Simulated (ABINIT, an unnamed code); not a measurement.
An ABINIT input for a self-consistent single point of Be3Rh (P6_3/mmc, 8 atoms in the cell) (DFT, LDA (PW92), plane waves, norm-conserving pseudopotentials (PseudoDojo nc-sr-04 LDA standard)):

```
# Be3Rh, PseudoDojo nc-sr-04 LDA standard
pp_dirpath "./"
pseudos "Be.upf, Rh.upf"
acell 3*1.0 Angstrom
rprim
         4.7987808538    0.0000002839    0.0000000000
        -2.3993906728    4.1558659846    0.0000000000
         0.0000000000    0.0000000000    3.7355090000
natom 8
ntypat 2
znucl 4 45
typat 1 1 1 1 1 1 2 2
xred
         0.1601550000    0.3203100000    0.2500000000
         0.8398450000    0.6796900000    0.7500000000
         0.8398450000    0.1601550000    0.7500000000
         0.1601550000    0.8398450000    0.2500000000
         0.6796900000    0.8398450000    0.2500000000
         0.3203100000    0.1601550000    0.7500000000
         0.3333333333    0.6666666667    0.7500000000
         0.6666666667    0.3333333333    0.2500000000
ecut 88 Ry
occopt 3
tsmear 0.1 eV
nband 37
kptopt 1
ngkpt 11 11 12
nshiftk 1
shiftk 0 0 0
nstep 50
tolvrs 1.0e-11
prtwf 0
prtden 0
enunit 2
```

Task: Write the same calculation as an input for the unnamed code.

Result: This is the input that was run; spellings and numerical settings could be chosen otherwise.

Unnamed-code input:
```yaml
# Be3Rh
crystal:
  lattice:
    - [4.798781, 0.000000, 0.000000]
    - [-2.399391, 4.155866, 0.000000]
    - [0.000000, 0.000000, 3.735509]
  atoms:
    - { symbol: Be, position: [0.160155, 0.320310, 0.250000] }
    - { symbol: Be, position: [0.839845, 0.679690, 0.750000] }
    - { symbol: Be, position: [0.839845, 0.160155, 0.750000] }
    - { symbol: Be, position: [0.160155, 0.839845, 0.250000] }
    - { symbol: Be, position: [0.679690, 0.839845, 0.250000] }
    - { symbol: Be, position: [0.320310, 0.160155, 0.750000] }
    - { symbol: Rh, position: [0.333333, 0.666667, 0.750000] }
    - { symbol: Rh, position: [0.666667, 0.333333, 0.250000] }
kpoints:
  mp_grid:
    grid: [11, 11, 12]
hamiltonian:
  xc: lda
  pseudopotentials:
    paw: { folder: ./paw }
    kind: paw
scf:
  occupations:
    method: fermi_dirac
    width: 0.1 eV
output:
  forces: true
  eigenvalues: true
  stress: true
```

Basis settings and potentials, where a program has them, do not carry over. This input uses DFT, LDA (PW92), plane waves, PAW files made with PBE. LDA parametrisations can differ slightly between programs.

The starting cell comes from a database of computed structures (which also holds hypothetical and non-ambient phases and stackings), without a prior relaxation at this level. Its lattice was rescaled by a random factor within 2.5 % of one.
